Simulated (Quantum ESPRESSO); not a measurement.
One base run on InN (P6_3mc, 4 atoms in the cell) and variants with one to three settings moved

```
CELL_PARAMETERS angstrom
      3.50482     0.00000     0.00000
     -1.75241     3.03526     0.00000
      0.00000     0.00000     5.65861
ATOMIC_POSITIONS crystal
  In 0.66667 0.33333 0.50048
  In 0.33333 0.66667 0.00048
  N  0.66667 0.33333 0.87952
  N  0.33333 0.66667 0.37952
```

Base run A: PBE, GBRV 1.5 ultrasoft (PBE) pseudopotentials in Quantum ESPRESSO, self-consistent single point.

Its settings: ecutwfc = 40 Ry; ecutrho = 200 Ry; occupations = smearing; smearing = gaussian; degauss = 0.0147 Ry; potentials = {In: in_pbe_v1.4.uspp.F.UPF, N: n_pbe_v1.2.uspp.F.UPF}; K_POINTS = automatic 11 11 6 0 0 0; conv_thr = 1e-10 Ry; mixing_beta = 0.7.

The starting cell comes from a database of computed structures (which also holds hypothetical and non-ambient phases and stackings), without a prior relaxation at this level. Its lattice was rescaled by a random factor within 2.5 % of one. In the base run, with a pressure of about 8 GPa the cell is away from its equilibrium volume at this level. The run gives no clean gap (levels at the Fermi energy touch, overlap or are partly filled at this smearing), which alone does not show that the compound is a metal.

ΔF is the free energy per atom less that of run A. A dash stands where there is no value to compare (another energy zero or no entropy term, no result, no spin, no clean gap, or a mesh too coarse for one). Total energies depend on the potentials, the functional and any Hubbard or dispersion term, so they are compared only between runs that share all of them.

Run A gave: pressure (GPa) 7.62; largest force (eV/Å) 0.002; k-points 64.

Runs:
- B: nosym: default → true
- C: K_POINTS: automatic 11 11 6 0 0 0 → automatic 10 10 6 0 0 0
- D: vdw_corr: default → grimme-d3; dftd3_version: default → 4; dftd3_threebody: default → false [PBE-D3(BJ)]
- E: lattice scaled by 0.97
- F: conv_thr: 1e-10 Ry → 7.3e-14 Ry
- G: ecutwfc: 40 Ry → 36 Ry; ecutrho: 200 Ry → 180 Ry
- H: nbnd: default → 20
- I: input_dft: default → wc [Wu-Cohen GGA]
- J: mixing_ndim: default → 12
- K: occupations: smearing → tetrahedra; smearing: gaussian → default; degauss: 0.0147 Ry → default

Problem. What does run I change against A?

Solution. The pressure goes from 7.62 to 3.08 GPa and the largest force stays at 0.002 eV/Å.

Problem. What does run E change against A?

Solution. The free energy rises by 139 meV/atom, the pressure goes from 7.62 to 25.36 GPa and the largest force hardly changes (0.002 to 0.004 eV/Å).

Problem. What does run D change against A?

Solution. The pressure goes from 7.62 to 4.66 GPa and the largest force hardly changes (0.002 to 0.000 eV/Å).

```tsv
run	ΔF (meV/atom)	pressure (GPa)	largest force (eV/Å)	k-points
A	0.00	7.62	0.002	64
B	0.00	7.62	0.002	364
C	0.01	7.62	0.002	56
D	–	4.66	0.000	64
E	138.9	25.36	0.004	64
F	0.00	7.62	0.002	64
G	10.8	8.25	0.002	64
H	0.00	7.62	0.002	64
I	–	3.08	0.002	64
J	0.00	7.62	0.002	64
K	0.16	7.62	0.002	64
```
